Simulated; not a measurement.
Levels about the gap of amorphous Si24O12C12N20H8 (76 atoms in a cell of 937 Å³, 2.30 g/cm³; zone centre alone, so wide bands show as single levels with stretches between that a denser mesh fills), at the geometry that PBE relaxed, where it gives 2.0 GPa on a denser mesh. The participation number counts the atoms over which a state spreads; weights are charges in smoothed Voronoi cells. The levels come from a single point, so bond lengths are those of that geometry. Method of the levels: PBE, scalar-relativistic without spin-orbit coupling. Sampling: the zone centre alone; Fermi-Dirac width 0.02 eV; no spin polarisation.

The cell was made by melting and quenching with the CHGNet potential and then relaxed with DFT. O and N atoms were pushed apart under 1.9 Å during the dynamics, to hinder bonds among them. The hot cell started wider than the set density and was brought back towards it in steps. It is the lowest in DFT energy of 2 quenches. It is a model cell: composition and starting density were chosen by hand, and all elements were melted together. No dispersion term was used. Its density started from a set value of 2.30 and ended at 2.30 g/cm³. The quench (nominally 710 K/ps over its main leg) was far faster than any real one, so the model tends to hold more defects than a real film. One small periodic cell is one sample of the glass; other quenches scatter about these values. The volume was held where the preparation left it, at a PBE pressure of 2.0 GPa. Stress components on the final sampling reach 2.8 GPa. On a 2×2×2 Γ-centred mesh force components of up to 0.19 eV/Å stay, since the relaxation ran on the zone centre alone.

```csv
"E - E(highest filled), eV",filling,participation number,largest on,weight C,weight Si,weight N,weight O
-1.32,filled,10.2,"Si, 3 neighbours",0.30,0.39,0.18,0.04
-1.21,filled,9.3,"C, 3 neighbours",0.48,0.25,0.18,0.04
-1.09,filled,20.6,"N, 3 neighbours",0.27,0.24,0.42,0.03
-0.72,filled,18.2,"N, 2 neighbours",0.22,0.34,0.34,0.05
-0.59,filled,15.3,"Si, 3 neighbours",0.24,0.39,0.26,0.04
-0.19,filled,14.7,"Si, 3 neighbours",0.24,0.40,0.23,0.09
0.00,filled,10.6,"N, 2 neighbours",0.23,0.34,0.31,0.05
0.45,empty,9.3,"Si, 3 neighbours",0.23,0.43,0.25,0.02
0.78,empty,15.0,"Si, 3 neighbours",0.31,0.37,0.17,0.09
0.96,empty,13.4,"C, 3 neighbours",0.39,0.23,0.29,0.05
1.21,empty,12.8,"C, 3 neighbours",0.41,0.21,0.27,0.04
1.47,empty,17.0,"Si, 3 neighbours",0.32,0.34,0.25,0.06
1.72,empty,22.6,"C, 3 neighbours",0.40,0.33,0.16,0.05
1.98,empty,21.4,"C, 3 neighbours",0.38,0.33,0.14,0.07
```

Most localised among these is the empty level at +0.45 eV, on a Si atom, which has 3 neighbours (N 1.69 Å, N 1.71 Å, N 1.74 Å).
